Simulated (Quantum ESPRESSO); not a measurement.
Quantum ESPRESSO is run on Cr (Im-3m, 1 atom in the cell), and the run fails. The aim is a self-consistent single point with DFT, PBE, plane waves, PSlibrary PAW (PBE) pseudopotentials.

Cell that was meant: a = 2.5558 Å, b = 2.5558 Å, c = 2.5558 Å, α = 109.47°, β = 109.47°, γ = 109.47°.

Part of the input:

```fortran
   degauss = 0.0036749,
   nspin = 2,
   starting_magnetization(1) = 0.214,
   mixing_beta = 0.2,
/
&electrons
   conv_thr = 1.0e-11,
/
ATOMIC_SPECIES
Cr    51.9961  Cr.pbe-spn-kjpaw_psl.1.0.0.UPF
CELL_PARAMETERS angstrom
```

Log, with long lists cut:

```
     This program is part of the open-source Quantum ESPRESSO suite
     for quantum simulation of materials; please cite

 %%%%%%%%%%%%%%%%%%%%%%%%%%%%%%%%%%%%%%%%%%%%%%%%%%%%%%%%%%%%%%%%%%%%%%%%%%%%%%
     Error in routine  read_namelists (1):
      bad line in namelist &system: "   mixing_beta = 0.2," (error could be in the previous line)
 %%%%%%%%%%%%%%%%%%%%%%%%%%%%%%%%%%%%%%%%%%%%%%%%%%%%%%%%%%%%%%%%%%%%%%%%%%%%%%

     stopping ...
```

**Question.** Read the log: what does the program object to, and what is the fix?

**Answer.** The fault is a keyword in the wrong namelist. Each namelist knows its own keys alone. To fix it, move `mixing_beta` from `&system` to `&electrons`. The program stopped before any SCF iteration.

The sound input it was made from differs as follows (other fixes are possible):
```diff
    starting_magnetization(1) = 0.214,
-   mixing_beta = 0.2,
 /
 &electrons
    conv_thr = 1.0e-11,
+   mixing_beta = 0.2,
 /
```

With that input, the run converged in 23 iterations: free energy E − TS -3377.0760 eV; Fermi level (on the code's own zero) 17.25 eV; pressure -22.42 GPa; size of the cell's spin moment 0.00 μB (DFT, PBE, plane waves, PSlibrary PAW (PBE) pseudopotentials).

On the sound input: the starting cell was generated: these elements placed on a structure prototype, without a prior relaxation; it need not be a known phase or ordering of this composition. Its lattice was rescaled by a random factor within 2.5 % of one. The starting moments vanished: the run ended non-magnetic, which need not be the lowest state. With a pressure of about -22 GPa the cell is away from its equilibrium volume at this level.
